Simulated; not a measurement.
Input and output of a self-consistent single point for KHgF₃ (Cmm2, 5 atoms in the cell) (unnamed code).

Method of the run: LDA (PW92), default PAW files made with PBE (plane waves; the unnamed code).

The change in words: 1 x 1 x 1 supercell, one K atom moved by 0.02 angstrom along z; scf.occupations.method: fixed → fermi_dirac; scf.occupations.width: default → 0.05 eV. Reference geometry:
```
CELL_PARAMETERS angstrom
      3.19236    -3.19847     0.00000
      3.19236     3.19847     0.00000
      0.00000     0.00000     4.51082
ATOMIC_POSITIONS crystal
  K  0.00000 0.00000 0.50000
  Hg 0.50000 0.50000 0.00000
  F  0.00000 0.50000 0.00000
  F  0.50000 0.00000 0.00000
  F  0.50000 0.50000 0.50000
```

Reference input (self-consistent single point, DFT, LDA (PW92), plane waves, default PAW files made with PBE): basis.ecutwfc = 420 eV; kpoints.mp_grid.grid = 6 6 6; hamiltonian.xc = lda; hamiltonian.pseudopotentials = {kind: paw} (the program's default PAW files); scf.occupations.method = fixed. This run's input differs from it in these lines:

Unnamed-code input:
```diff
@@ -7,3 +7,3 @@
   atoms:
-    - { symbol: K, position: [0.000000, 0.000000, 0.500000] }
+    - { symbol: K, position: [0.000000, 0.000000, 0.504434] }
     - { symbol: Hg, position: [0.500000, 0.500000, 0.000000] }
@@ -20,3 +20,3 @@
 scf:
-  occupations: { method: fixed }
+  occupations: { method: fermi_dirac, width: 0.05 eV }
 output:
```

Output, abridged:

```
SCF iter   1: F=—  HF=-17401.092803 eV  |F-HF|=—  |Δ(HF+E_count)|=         —  Δρ=1.79e-2  dr2=2.16e-1  ethr=1.77e-3  ⟨swp⟩=6.2  Hψ=6593  notcnv=0
all-band conjugate gradients solve this SCF's bands
preconditioner: auto → Resta (q_TF=auto, 2.464 Å⁻¹)
SCF iter   2: F=—  HF=-17401.037865 eV  |F-HF|=—  |Δ(HF+E_count)|=   5.49e-2  Δρ=5.64e-3  dr2=1.15e-2  ethr=4.33e-4  ⟨swp⟩=2.2  Hψ=3244  notcnv=0  defer=43
   [... lines left out ...]
SCF iter   5: F=—  HF=-17401.034045 eV  |F-HF|=—  |Δ(HF+E_count)|=   2.79e-5  Δρ=9.81e-5  dr2=1.16e-5  ethr=3.99e-7  ⟨swp⟩=2.7  Hψ=2479  notcnv=0  defer=43
SCF iter   6: F=—  HF=-17401.034054 eV  |F-HF|=—  |Δ(HF+E_count)|=   9.13e-6  Δρ=4.38e-5  dr2=1.60e-6  ethr=2.33e-8  ⟨swp⟩=2.6  Hψ=2735  notcnv=0  defer=43
SCF iter   7: F=—  HF=-17401.034054 eV  |F-HF|=—  |Δ(HF+E_count)|=   1.73e-7  Δρ=3.31e-5  dr2=7.41e-7  ethr=3.21e-9  ⟨swp⟩=2.0  Hψ=2540  notcnv=0  defer=43
SCF iter   8: F=-17401.034054 eV  HF=-17401.034054 eV  |F-HF|=1.59e-8  |Δ(HF+E_count)|=   1.57e-7  Δρ=5.70e-6  dr2=4.83e-8  ethr=2.00e-10  ⟨swp⟩=6.3  Hψ=6470  notcnv=0
SCF 1 converged in 8 iterations: F = -17401.034054 eV  dr2 = 4.83e-8
Free energy (F): -17401.034054 eV
Internal energy: -17401.033354 eV  (E = F + TS)
E sigma→0 (E₀):  -17401.033704 eV
Entropy (-TS):   -0.000700 eV (-0.140 meV/atom)
Fermi energy:    4.441794 eV
--- Forces (eV/Å), atoms counted from 1 ---
  atom   1  K      0.00000000     0.00000000     0.00566892
  atom   2  Hg     0.00000000     0.00000000     0.01197615
  atom   3  F     -0.00000000     0.00000000    -0.01048241
  atom   4  F     -0.00000000     0.00000000    -0.01048241
  atom   5  F      0.00000000     0.00000000     0.00331395
--- Stress (GPa, compression-positive) ---
       -3.252989       0.000000      -0.000000
        0.000000      -3.278716       0.000000
       -0.000000       0.000000      -3.165614
  P = ⅓ Tr σ = -3.2324 GPa (-32.324 kbar)
  The stress holds the Pulay correction. Without it, at fixed plane waves, as pw.x and ABINIT print it: P = -3.8196 GPa
```

The run converged in 8 iterations. Against the reference run the free energy stays essentially unchanged (within 1 meV/atom), the pressure stays at -3.23 GPa, the largest force goes from 0.000 to 0.012 eV/Å and the gap on the mesh moves little (0.292 to 0.293 eV).

The starting cell comes from a database of computed structures (which also holds hypothetical and non-ambient phases and stackings), without a prior relaxation at this level. It is a perovskite cell, slightly strained away from cubic, which leaves the reference geometry in Cmmm; the shift of the K atom lowers this to Cmm2. Neither is the symmetry of the unstrained cubic perovskite. For this run, on top of that: 1 x 1 x 1 supercell, one K atom moved by 0.02 angstrom along z. Spin-orbit coupling is off. With a pressure of about -3 GPa the cell is away from its equilibrium volume at this level. The unnamed code's pressure includes its estimate of the finite-basis (Pulay) stress. Without the estimate this run gives -3.82 GPa.
